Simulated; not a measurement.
An input (DFT with PBEsol, PAW potentials and a 420 eV plane-wave cutoff, no spin-orbit coupling):

Input:
```yaml
crystal:
  lattice:
    - [0, 2.8528105192, 2.8528105192]
    - [2.8528105192, 0, 2.8528105192]
    - [2.8528105192, 2.8528105192, 0]
  atoms:
    - { symbol: S, position: [0, 0, 0] }
    - { symbol: Pb, position: [0.5, 0.5, 0.5] }
basis: { ecutwfc: 420, ecutrho_ratio: 4, xc_grid: 2, fft_grid_basis: typed }
kpoints: { mp_grid: { grid: [10, 10, 10] } }
hamiltonian:
  xc: pbesol
  dispersion: none
  pseudopotentials: { kind: paw }
scf: { occupations: { method: fermi_dirac, width: 0.05 } }
relax: { f_tol: 0.01, max_steps: 60, cell: { stress_tol: 0.02, p_target: 10 } }
output: { forces: true, stress: true }
checkpoint: { write: state.ck, write_every: 1000 }
```

Problem. Which symmetry and how many k-points will the program report, and about how many plane waves at Γ?

Solution. Space group Fm-3m (ITA 225) with 48 operations, k-points 47 of 1000, and 893 plane waves at Γ.

Load acts through the strain it causes; cell and atoms are relaxed under it. Whether these cells are dynamically stable was not tested. Competing high-pressure phases were not computed. All final runs are without spin polarisation. The cell was made from PbS in the rock salt structure (space group Fm-3m, No. 225) by this change: pressure 10 GPa.
